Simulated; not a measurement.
Start of a relaxation of WSSe on WSSe on WSSe on WSSe on WSSe (WSSe trigonal-prismatic (1H); facing atoms over hollows or bridges):

```
CELL_PARAMETERS angstrom
      3.22148     0.00000     0.00000
     -1.61074     2.78989     0.00000
      0.00000     0.00000    46.65000
ATOMIC_POSITIONS crystal
  S  0.66667 0.33333 0.19293
  W  0.33333 0.66666 0.22572
  Se 0.66667 0.33333 0.26259
  S  0.00000 0.00000 0.32905
  W  0.66667 0.33333 0.36184
  Se 0.00000 0.00000 0.39871
  S  0.33333 0.66666 0.46517
  W  0.00000 0.00000 0.49796
  Se 0.33333 0.66666 0.53483
  S  0.66667 0.33333 0.60129
  W  0.33333 0.66666 0.63408
  Se 0.66667 0.33333 0.67095
  S  0.00000 0.00000 0.73741
  W  0.66667 0.33333 0.77020
  Se 0.00000 0.00000 0.80707
```

All values below come from PBE+D3(BJ) (plane waves to 420 eV, PAW). No spin–orbit coupling. Its k-point mesh 12×12×1, Fermi–Dirac width 0.01 eV. A dipole correction is on.

Held fixed: the whole cell; free forces relaxed under 0.012 eV/Å.

Problem. What does it relax into, and how much energy is released?

Solution. The energy falls by 0.019 eV, and the end has space group P3m1, which the start had and the run cannot lower; the largest move of an atom within the cell is 0.249 Å (W2).

```
CELL_PARAMETERS angstrom
      3.22148     0.00000     0.00000
     -1.61074     2.78989     0.00000
      0.00000     0.00000    46.65000
ATOMIC_POSITIONS crystal
  S  0.66667 0.33333 0.19802
  W  0.33333 0.66667 0.23107
  Se 0.66667 0.33333 0.26781
  S  0.00000 0.00000 0.33157
  W  0.66667 0.33333 0.36454
  Se 0.00000 0.00000 0.40129
  S  0.33333 0.66667 0.46495
  W  0.00000 0.00000 0.49793
  Se 0.33333 0.66667 0.53468
  S  0.66667 0.33333 0.59861
  W  0.33333 0.66667 0.63159
  Se 0.66667 0.33333 0.66835
  S  0.00000 0.00000 0.73218
  W  0.66667 0.33333 0.76519
  Se 0.00000 0.00000 0.80204
```
